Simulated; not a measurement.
Start from Sc in the hcp (Mg type) structure (space group P6_3/mmc, No. 194; a = 3.275 Å, c = 5.105 Å; relaxed with 0.1 eV smearing). Axes: x lies along a and z along c of the hexagonal cell.

Calculations: PBEsol, spin-orbit coupling left out.

Before the change:

```
Quantity   Result
--------  -------
Pressure  0.0 GPa
```

It is then changed as follows: biaxial strain −0.50 %, plane normal [001], relaxed out of plane (Cartesian); in-plane vectors clamped, the third vector and the atoms free.

**Question.** Predict the new out-of-plane strain.

**Answer.** The out-of-plane strain amounts to +0.29 %.

**Question.** Estimate the effect on the pressure.

**Answer.** The pressure (mean of the normal stresses, compression positive) goes from zero to 0.4 GPa.

Whether these cells are dynamically stable was not tested. All final runs are without spin polarisation.
